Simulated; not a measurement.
The reference is KMgF3 in the cubic perovskite structure (space group Pm-3m, No. 221; a = 3.9913 Å).

Levels (PAW): PBEsol (420 eV, scalar-relativistic without spin-orbit coupling); HSE06 (420 eV, spin-orbit coupling left out).

The geometry is relaxed with PBEsol.

- PBEsol lowest conduction level above the VBM at special points: Γ 7.12 eV; X 9.94 eV; R 10.31 eV

With HSE06 at the same geometry, the lowest conduction level above the VBM at special points goes from Γ 7.12 eV; X 9.94 eV; R 10.31 eV to Γ 9.54 eV; X 12.40 eV; R 12.86 eV.

Single points use the geometry relaxed with PBEsol. HSE06 was sampled on its mesh, a few special points and the semilocal edge points, so its gap is an upper bound. The levels and masses belong to the bands next to the band gap. No phonon test of stability was made.
